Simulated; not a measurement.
An input for Sc-slab alone, frozen as in the stack:

Input:
```yaml
crystal:
  lattice:
    - [6.637711144, 0.0, 0.0]
    - [-3.318855572, 5.748426474, 0.0]
    - [0.0, 0.0, 28.75]
  atoms:
    - { symbol: Sc, position: [0.523981074, 0.499610748, 0.407398228] }
    - { symbol: Sc, position: [0.500389252, 1.024370326, 0.407398228] }
    - { symbol: Sc, position: [-0.024370326, 0.476018926, 0.407398228] }
    - { symbol: Sc, position: [0.0, 1.0, 0.408672379] }
    - { symbol: Sc, position: [0.666666667, 0.333333333, 0.498843559] }
    - { symbol: Sc, position: [0.66717623, 0.837062463, 0.495628051] }
    - { symbol: Sc, position: [0.169886234, 0.33282377, 0.495628051] }
    - { symbol: Sc, position: [0.162937537, 0.830113766, 0.495628051] }
    - { symbol: Sc, position: [0.5, 0.5, 0.584878951] }
    - { symbol: Sc, position: [0.5, 1.0, 0.584878951] }
    - { symbol: Sc, position: [0.0, 0.5, 0.584878951] }
    - { symbol: Sc, position: [0.0, 1.0, 0.583262245] }
    - { symbol: Sc, position: [0.666666667, 0.333333333, 0.670887294] }
    - { symbol: Sc, position: [0.666666667, 0.833333333, 0.670137263] }
    - { symbol: Sc, position: [0.166666667, 0.333333333, 0.670137263] }
    - { symbol: Sc, position: [0.166666667, 0.833333333, 0.670137263] }
  symmetry: { detect: true }
basis:
  ecutwfc: 420
  ecutrho_ratio: 4
  xc_grid: 2
kpoints:
  mp_grid: { grid: [6, 6, 1] }
hamiltonian:
  xc: pbe
  dispersion: d3bj
  pseudopotentials: { kind: paw }
scf:
  n_extra_bands: 28
  occupations: { method: fermi_dirac, width: 0.05 }
output:
  forces: true
  eigenvalues: true
efield:
  axis: 3
  dipole_correction: true
```

Level of theory: PBE+D3(BJ) (plane waves to 420 eV, PAW). No spin–orbit coupling. Its k-point mesh 6×6×1, Fermi–Dirac width 0.05 eV. A dipole correction is on.

Write the closing report of this run, without the band table and long remarks, to eight decimals at most.


```
SCF converged after 10 iterations
Free energy (F): -34171.713936 eV
Harris-Foulkes:  -34171.713936 eV  (|F-HF|=3.21e-8)
Internal energy: -34171.353362 eV  (E = F + TS)
E sigma→0 (E₀):  -34171.533649 eV
Entropy (-TS):   -0.360573 eV (-22.536 meV/atom)
Fermi energy:    1.227710 eV
Dipole field:    D = 0.000685 V/Å  (p = 0.004151 e·Å, saw-weighted, corrected)
Work function:   Φ+ = 3.4647 eV   Φ− = 3.4844 eV
Levels:          The Fermi level and band energies are counted from a zero that moves with the ramp; work functions are not
--- Per-component energies (eV) ---
  E_band       = -4123.921404
  E_kinetic    = 4160.891583
  E_local      = -165461.590523  (includes V_loc(G=0)·N_el)
  E_nonlocal   = 1339.252817
  E_hartree    = 79874.849482
  E_xc         = -1658.755798
  E_vxc        = -2052.210067  (∫ρ·V_xc dr)
  E_paw        = -15289.800891  (= ΣΔE_a)
  E_vpaw       = -1859.978068  (= ΣTr[D̂ρ^β])
  E_aug_tail   = 0.000162  (compensation charges beyond the density's cutoff)
  E_efield     = 0.000001  (sawtooth field / dipole correction)
  E_vefield    = -0.002056  (∫n·V_field dr)
  E_ewald      = 62868.613376
  E_disp       = -4.813570  (pairwise vdW)
  E_smearing   = -0.360573  (= −TS)
  E_closure    = 0.000000  (closes the sum)
  Σ components = -34171.713936   (vs F -34171.713936, Δ=0.00e0)
--- Forces (eV/Å), atoms counted from 1 ---
  atom   1  Sc    -0.55276451     0.09818314     0.22970659
  atom   2  Sc     0.19135316    -0.52779968     0.22970659
  atom   3  Sc     0.36141135     0.42961654     0.22970659
  atom   4  Sc     0.00000000     0.00000000     0.10345920
  atom   5  Sc     0.00000000    0.00000000    -0.45095714
  atom   6  Sc     0.08618710     0.03906431    -0.15225713
  atom   7  Sc    -0.00926286    -0.09417237    -0.15225713
  atom   8  Sc    -0.07692424     0.05510806    -0.15225713
  atom   9  Sc    -0.02786035     0.04175449     0.02499714
  atom  10  Sc    -0.02223028    -0.04500501     0.02499714
  atom  11  Sc     0.05009062     0.00325052     0.02499714
  atom  12  Sc     0.00000000     0.00000000     0.08543958
  atom  13  Sc    0.00000000    0.00000000     0.00060478
  atom  14  Sc     0.01118465    -0.00048964    -0.01531859
  atom  15  Sc    -0.00601637    -0.00944137    -0.01531859
  atom  16  Sc    -0.00516828     0.00993101    -0.01531859
  max |Σ_I F_I| component: 6.96e-5 eV/Å
```

Cost: around 2.6 core-minutes (rough).
